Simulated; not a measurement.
A self-consistent single point of NaLi₂MoF₆ (Fm-3m, 10 atoms in the cell) with the program.

Level of theory: HSE06 (plane waves, PAW).

```yaml
crystal:
  lattice:
    - [0.00000, 4.30664, 4.30664]
    - [4.30664, 0.00000, 4.30664]
    - [4.30664, 4.30664, 0.00000]
  atoms:
    - { symbol: Na, position: [0.50000, 0.50000, 0.50000] }
    - { symbol: Li, position: [0.25000, 0.25000, 0.25000] }
    - { symbol: Li, position: [0.75000, 0.75000, 0.75000] }
    - { symbol: Mo, position: [0.00000, 0.00000, 0.00000], spin: 2.0 }
    - { symbol: F, position: [0.24321, 0.24321, 0.75679] }
    - { symbol: F, position: [0.75679, 0.75679, 0.24321] }
    - { symbol: F, position: [0.75679, 0.24321, 0.24321] }
    - { symbol: F, position: [0.24321, 0.75679, 0.75679] }
    - { symbol: F, position: [0.24321, 0.75679, 0.24321] }
    - { symbol: F, position: [0.75679, 0.24321, 0.75679] }
```
(The spins are starting values, not results.)

Reference input (self-consistent single point, DFT, HSE06, plane waves, default PAW files made with PBE): basis.ecutwfc = 420 eV; kpoints.mp_grid.grid = 3 3 3; hamiltonian.xc = hse06; hamiltonian.pseudopotentials = {kind: paw} (the program's default PAW files); magnetization.spin_polarized = true; scf.occupations.method = gaussian; scf.occupations.width = 0.01 eV. This run's input differs from it in these lines:

```diff
@@ -32,2 +32,3 @@
     width: 0.01
+  algorithm: direct_min
 output:
```

Output (repeated stretches shortened):

```
Error: scf.algorithm: direct_min / scf.convergence.dm_fallback with hamiltonian.xc: <hybrid> without scf.eigensolver.kind.support_functions — direct minimisation on plane waves has no term of exact exchange; use an LDA or a GGA, or take scf.algorithm: direct_min and scf.convergence.dm_fallback out of the deck
```

The program stopped before any SCF iteration. 

The starting cell comes from a database of computed structures (which also holds hypothetical and non-ambient phases and stackings), without a prior relaxation at this level. Its lattice was rescaled by a random factor within 2.5 % of one.

Keys are those of the program.
